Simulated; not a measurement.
Structures of equal composition on the (100) surface of rock-salt TiN: a layer of Ag, one atom over each N; a layer of Ag, one atom over each Ti. The slabs share one bottom face, and each structure is named by its start. These are constructed structures in small cells; real faces may alloy, dewet or reconstruct in larger ones, and not all known structures of the face are among them. Slabs of about 13 Å with all that they carry, Fermi-Dirac smearing of 0.1 eV. Bottom of the slabs: a bare face, its two planes held. Relaxed from the named starts with such symmetry as they have, on meshes of like density; energies extrapolated to zero smearing; no spin-orbit coupling, no U. Spin-polarised runs, if any, are marked in brackets, and their order is one that fits the cell; the others ran without spin.

Host crystal: rock-salt TiN, a metal or without a clear band gap (PBE).

These are PBE (plane waves to 420 eV, PAW) values and carry that method's errors.

Question: Rank these by energy per 1x1 cell (lowest first), as PBE gives it.

Answer: a layer of Ag, one atom over each N (0.000 eV), a layer of Ag, one atom over each Ti (0.080 eV)
